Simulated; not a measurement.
## Worked example: self-consistent single point of MgH₂ (Cmm2, 6 atoms in the cell) in the unnamed code

Method of the run: PBE (plane waves, PAW; the unnamed code).

The input file:

Unnamed-code input:
```yaml
# MgH2
crystal:
  lattice:
    - [4.533560, 0.000000, 0.000000]
    - [0.000000, 4.533560, 0.000000]
    - [0.000000, 0.000000, 3.029060]
  atoms:
    - { symbol: Mg, position: [0.000000, 0.000000, 0.016507] }
    - { symbol: Mg, position: [0.500000, 0.500000, 0.500000] }
    - { symbol: H, position: [0.304000, 0.304000, 0.000000] }
    - { symbol: H, position: [0.804000, 0.196000, 0.500000] }
    - { symbol: H, position: [0.196000, 0.804000, 0.500000] }
    - { symbol: H, position: [0.696000, 0.696000, 0.000000] }
basis:
  ecutwfc: 420.0 eV
kpoints:
  mp_grid: { grid: [6, 6, 8] }
hamiltonian:
  xc: pbe
  pseudopotentials: { kind: paw }
scf:
  occupations: { method: fermi_dirac, width: 0.01 eV }
output:
  forces: true
  eigenvalues: true
  stress: true
```

The program printed (abridged):

```
WARN dft: RAYON_NUM_THREADS=1 ignored (pool sized by the plan → 1); use --threads N
Pseudopotentials: kind: paw
Pseudopotential: Mg, paw, valence charge 10
Pseudopotential: H, paw, valence charge 1
Crystal: 6 atoms, lattice volume = 62.257 Å³
Basis set: ecut = 420 eV, 1211 PW (Γ), exchange–correlation on 64×64×48 points (8 copies of the dense FFT grid, shifted against one another)
Bands: 18, of which v1, the nominal top of the filled ones, is band 12 counted from 1 (11 counted from 0)
Symmetry: 4 space group operations
Space group: Cmm2 (ITA 35), of the structure as read, at distance tolerance 4.0e-5 Å
k-points: 65 of 288 (time reversal used)
Initial density: superposition of atomic densities (neutral atoms: chi_scale 0, normalization atom), corrected by the library's trained network
Initial wavefunctions: pseudopotential atomic-orbital guess
Eigensolver: davidson
Functional: x = pbe(κ = 0.804, μ = 0.2195149727645171), c = pbe(β = 0.06672455060314922)
SCF iter   1: F=—  HF=-3912.178737 eV  |F-HF|=—  |Δ(HF+E_count)|=         —  Δρ=4.59e-4  dr2=6.01e-5  ethr=1.77e-3  ⟨swp⟩=6.1  Hψ=5884  notcnv=0
all-band conjugate gradients solve this SCF's bands
preconditioner: auto → none
SCF iter   2: F=—  HF=-3912.178066 eV  |F-HF|=—  |Δ(HF+E_count)|=   6.71e-4  Δρ=2.44e-4  dr2=1.36e-5  ethr=2.50e-7  ⟨swp⟩=2.6  Hψ=2830  notcnv=0  defer=115
SCF iter   3: F=—  HF=-3912.178104 eV  |F-HF|=—  |Δ(HF+E_count)|=   3.78e-5  Δρ=1.08e-4  dr2=2.63e-6  ethr=5.67e-8  ⟨swp⟩=2.0  Hψ=1692  notcnv=0  defer=115
SCF iter   4: F=—  HF=-3912.178124 eV  |F-HF|=—  |Δ(HF+E_count)|=   1.99e-5  Δρ=2.09e-5  dr2=9.56e-8  ethr=1.10e-8  ⟨swp⟩=2.0  Hψ=1834  notcnv=0  defer=115
iter 5 did not close the SCF: its close was put off for the readings that it lacked (scf_convergence_deferred on its scf_iter line)
SCF iter   5: F=-3912.178124 eV  HF=-3912.178124 eV  |F-HF|=3.18e-10  |Δ(HF+E_count)|=   9.65e-8  Δρ=1.56e-6  dr2=7.37e-10  ethr=3.98e-10  ⟨swp⟩=2.0  Hψ=1834  notcnv=0  defer=115
SCF iter   6: F=-3912.178124 eV  HF=-3912.178124 eV  |F-HF|=5.05e-11  |Δ(HF+E_count)|=  7.54e-10  Δρ=3.48e-7  dr2=5.23e-11  ethr=3.07e-12  ⟨swp⟩=3.8  Hψ=4252  notcnv=0
SCF 1 converged in 6 iterations: F = -3912.178124 eV  dr2 = 5.23e-11
SCF converged after 6 iterations
Free energy (F): -3912.178124 eV
Harris-Foulkes:  -3912.178124 eV  (|F-HF|=5.05e-11)
Internal energy: -3912.178124 eV  (E = F + TS)
E sigma→0 (E₀):  -3912.178124 eV
Fermi energy:    3.615392 eV
--- Per-component energies (eV) ---
  E_band       = -754.981239
  E_kinetic    = 207.461526
  E_local      = -3461.584880  (includes V_loc(G=0)·N_el)
  E_nonlocal   = 195.947593
  E_hartree    = 1241.984922
  E_xc         = -94.855630
  E_vxc        = -122.411559  (∫ρ·V_xc dr)
  E_paw        = -586.725621  (= ΣΔE_a)
  E_vpaw       = -58.358356  (= ΣTr[D̂ρ^β])
  E_aug_tail   = -0.005147  (compensation charges beyond the density's cutoff)
  E_ewald      = -1414.400887
  E_smearing   = -0.000000  (= −TS)
  E_closure    = 0.000000  (closes the sum)
  Σ components = -3912.178124   (vs F -3912.178124, Δ=0.00e0)
--- Forces (eV/Å), atoms counted from 1 ---
  atom   1  Mg    -0.00000000     0.00000000    -0.23709774
  atom   2  Mg     0.00000000     0.00000000     0.00298057
  atom   3  H      0.01326058     0.01326058     0.00862308
  atom   4  H      0.00601911    -0.00601911     0.10843553
  atom   5  H     -0.00601911     0.00601911     0.10843553
  atom   6  H     -0.01326058    -0.01326058     0.00862308
  max |Σ_I F_I| component: 5.61e-8 eV/Å
--- Stress (GPa, compression-positive) ---
       -0.494996      -0.037651      -0.000000
       -0.037651      -0.494996       0.000000
       -0.000000       0.000000      -0.855142
  P = ⅓ Tr σ = -0.6150 GPa (-6.150 kbar)
  The stress holds the Pulay correction. Without it, at fixed plane waves, as pw.x and ABINIT print it: P = -0.7360 GPa
--- Band table (eV; the first three rows and the last of 65) ---
  k-point 0: bands = ["-71.9048", "-71.9026", "-38.6729", "-38.6707", "-38.6526", "-38.6508", "-38.6346", "-38.6317", "-4.6337", "0.2908", "0.2926", "1.3000", "6.4718", "6.6738", "10.8234", "10.8238", "12.6331", "12.9301"]
  k-point 1: bands = ["-71.9045", "-71.9023", "-38.6722", "-38.6700", "-38.6523", "-38.6505", "-38.6392", "-38.6365", "-4.4014", "0.4436", "0.4454", "1.3018", "6.7267", "6.7600", "10.5098", "10.9589", "10.9592", "12.4395"]
  k-point 2: bands = ["-71.9037", "-71.9016", "-38.6706", "-38.6684", "-38.6517", "-38.6502", "-38.6499", "-38.6479", "-3.7176", "0.8598", "0.8621", "1.0724", "6.7681", "7.4911", "9.2458", "10.6801", "10.6816", "11.3731"]
  k-point 64: bands = ["-71.9026", "-71.9006", "-38.6685", "-38.6661", "-38.6658", "-38.6642", "-38.6510", "-38.6490", "-0.1375", "-0.1217", "0.7933", "0.7966", "5.5065", "5.5663", "5.9081", "5.9119", "14.6438", "14.6468"]
```

The run converged in 6 iterations.

The starting cell has typed, rounded lattice constants, without a prior relaxation at this level. Its lattice was rescaled by up to half a per cent. One atom was moved a little off its site on purpose. The unnamed code's pressure includes its estimate of the finite-basis (Pulay) stress. Another mesh or the band path of this cell gives a smaller gap, so this value is not converged in the mesh.
